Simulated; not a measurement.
# ZnSiP2, response to strain

Consider ZnSiP2 in the chalcopyrite structure (space group I-42d, No. 122).

```xyz
8
Lattice="-2.6765 2.6765 5.2226 2.6765 -2.6765 5.2226 2.6765 2.6765 -5.2226" Properties=species:S:1:pos:R:3 pbc="T T T"
Zn     0.0000     0.0000     0.0000
Zn     0.0000     2.6765     2.6113
Si     0.0000     0.0000     5.2226
Si     2.6765     0.0000     2.6113
P      1.2604     1.3383     6.5282
P      1.3383    -1.2604     3.9169
P      1.4162     1.3383     1.3056
P      1.3383     3.9369    -1.3056
```

Cartesian axes are those of the cell as printed.

Strains are applied to the cell and any free atomic positions relax; under biaxial strain the out-of-plane vector relaxes too.

All numbers come from PBEsol/PAW, no spin-orbit coupling.

Computed cases, in order: biaxial strain −3.00 %, plane normal [001], relaxed out of plane; biaxial strain −2.25 %, plane normal [001], relaxed out of plane; biaxial strain −1.50 %, plane normal [001], relaxed out of plane; biaxial strain −0.75 %, plane normal [001], relaxed out of plane; the unstrained base.

**Question.** Between which two neighbouring cases does the gap turn between direct and indirect?

**Answer.** Between biaxial strain −0.75 %, plane normal [001], relaxed out of plane (1.24 eV, indirect, Γ → M–S (33 % along)) and the unstrained base (1.16 eV, direct at Γ). The whole series: biaxial strain −3.00 %, plane normal [001], relaxed out of plane: 1.08 eV, indirect, Γ → M–S (33 % along); biaxial strain −2.25 %, plane normal [001], relaxed out of plane: 1.15 eV, indirect, Γ → M–S (33 % along); biaxial strain −1.50 %, plane normal [001], relaxed out of plane: 1.22 eV, indirect, Γ → M–S (33 % along); biaxial strain −0.75 %, plane normal [001], relaxed out of plane: 1.24 eV, indirect, Γ → M–S (33 % along); the unstrained base: 1.16 eV, direct at Γ.

Stability against distortions was not tested.
